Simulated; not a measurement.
**Worked sum: formation energy of GaN (CsCl type, Pm-3m) from the elements**

Consider the formation energy of GaN (CsCl type, Pm-3m) from the elements. Reaction: Ga (Cmce) + 1/2 N2 (gas) → GaN (CsCl type). A negative value means that the right-hand side lies lower. The value is per atom of the solid.

GaN (CsCl type, Pm-3m), 2 atoms in the cell; this is a structure built by hand that this text hasn't matched to a measured one; metallic (partly filled levels) with PBE. Conventional cell: a = b = c = 2.743 Å, α = β = γ = 90.00°.

Method: PAW, neutral cells at 0 K with nuclei at rest, on structures from PBE. The program runs with its default PAW set. Other levels take these structures. The lattices are those relaxed with PBE, so at other levels the solids can be strained. A dispersion term (D3(BJ), or D4 for r2SCAN) was computed beside these levels and is taken off wherever the name lacks it.

Total energies of the cells in eV, at zero smearing width. They compare only within one column; the weights balance every element.

```csv
cell,atoms,weight,r2SCAN
GaN (CsCl type),2,+4,-4172.71216
Ga (Cmce),4,−1,-15161.02595
N2 (gas),2,−2,-769.61785
```

r2SCAN: 4 × (-4172.71216) − (-15161.02595) − 2 × (-769.61785) = 9.413 eV; dividing by 8 atoms gives 1.18 eV/atom.

What follows from the r2SCAN value: A formula unit of GaN has 2 atoms, so it forms with 1.1766 × 2 = 2.353 eV, or 227.0 kJ/mol at 96.485 kJ/mol per eV.
